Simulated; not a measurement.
Start from KI in the rock salt structure (space group Fm-3m, No. 225; a = 7.006 Å). Axes: x, y, z lie along the cube axes.

The values are results of Kohn–Sham DFT with the PBEsol functional, run with PAW and 420 eV plane waves, without spin-orbit coupling, not measurements.

Strains are applied to the cell and any free atomic positions relax; under biaxial strain the out-of-plane vector relaxes too.

One change was made to it. Results:

The band gap drops by 0.096 eV, from 3.87 eV to 3.78 eV; the energy increases by 4.8 meV/atom; the shortest interatomic distance drops by 0.020 Å, from 3.503 Å to 3.483 Å.

Q: Which of these changes matches the shifts?
(A) biaxial strain +0.50 %, plane normal [001], relaxed out of plane
(B) biaxial strain +2.50 %, plane normal [001], relaxed out of plane
(C) biaxial strain +1.50 %, plane normal [001], relaxed out of plane

A: B, biaxial strain +2.50 %, plane normal [001], relaxed out of plane. For comparison, the energy relative to the base in the other runs: biaxial strain +1.50 %, plane normal [001], relaxed out of plane gives +1.8 meV/atom; biaxial strain +0.50 %, plane normal [001], relaxed out of plane gives +0.2 meV/atom.

Spin-orbit coupling, missing from the scalar runs, can matter with I. No phonon test of stability was made.
